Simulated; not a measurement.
A computed series for Cs2AgBiBr6: pressure series

Start from Cs₂AgBiBr₆ (space group Fm-3m, No. 225; a = 11.187 Å).

Cell and atoms are relaxed at each pressure.

Calculations: PBEsol, scalar-relativistic without spin-orbit coupling.

```tsv
change	width of the top valence band	hole mass	band gap
base	1.27 eV	0.17 mₑ along k, 0.69 mₑ across (at X)	1.10 eV
pressure −2 GPa	0.98 eV	0.21 mₑ along k, 0.85 mₑ across (at X)	1.27 eV
pressure −1 GPa	1.14 eV	0.19 mₑ along k, 0.74 mₑ across (at X)	1.17 eV
pressure 0.3 GPa	1.30 eV	0.17 mₑ along k, 0.67 mₑ across (at X)	1.08 eV
pressure 0.7 GPa	1.34 eV	0.16 mₑ along k, 0.65 mₑ across (at X)	1.05 eV
pressure 1.5 GPa	1.43 eV	0.16 mₑ along k, 0.63 mₑ across (at X)	1.01 eV
pressure 3 GPa	1.56 eV	0.14 mₑ along k, 0.59 mₑ across (at X)	0.94 eV
pressure 5 GPa	1.72 eV	0.13 mₑ along k, 0.55 mₑ across (at X)	0.86 eV
pressure 7.5 GPa	1.89 eV	0.12 mₑ along k, 0.51 mₑ across (at X)	0.77 eV
pressure 10 GPa	2.05 eV	0.11 mₑ along k, 0.48 mₑ across (at X)	0.68 eV
```

With Bi present, leaving out spin-orbit coupling can change the band edges. Load acts through the strain it causes; cell and atoms are relaxed under it. Effective masses come from finite differences of ±0.01 Å⁻¹. Along k means along the line from Γ to the band edge. No phonon test of stability was made. Competing high-pressure phases were not computed.
